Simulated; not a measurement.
CO on the (10-10) surface of alpha quartz (every outer O closed by H; a constructed slab, bottom: O), one in a cell of 28 Å², energies for each. Energies are against CO(g), without zero-point or thermal terms; each row is named by its start.

Host crystal: alpha quartz, with a band gap (PBE, scalar-relativistic without spin-orbit coupling).

Level of theory: PBE with D3(BJ) dispersion (plane waves to 420 eV, PAW).

Slab: 29 atoms, 12.2 Å thick at the start with caps and adatoms under the adsorbate (thin: gaps and levels are the slab's own); k 4x4x1, smearing 0.01 eV, dipole-corrected; 13 atoms held, the rest relaxed; each run with such symmetry as its start has; no spin, no spin-orbit, no U.

A negative adsorption energy means that the adsorbate is more stable on the surface than in its reference. Starts that drift may end in the same place. Heights count from the host atoms within 0.3 Å of the top one.

| starting site | E_ads (eV) | height (Å) | nearest host atom (Å) | bonded to | change of the vacuum step (eV) | lateral drift (Å) |
|---|---|---|---|---|---|---|
| top H | -0.27 | 1.21 | H 2.10 | none within bonding distance | -0.17 | 1.9 |
| over H at depth 0.9 Å | -0.27 | 1.21 | H 2.09 | none within bonding distance | -0.16 | 2.9 |
| over O at depth 0.9 Å | -0.27 | 0.92 | H 2.30 | none within bonding distance | -0.11 | 2.5 |
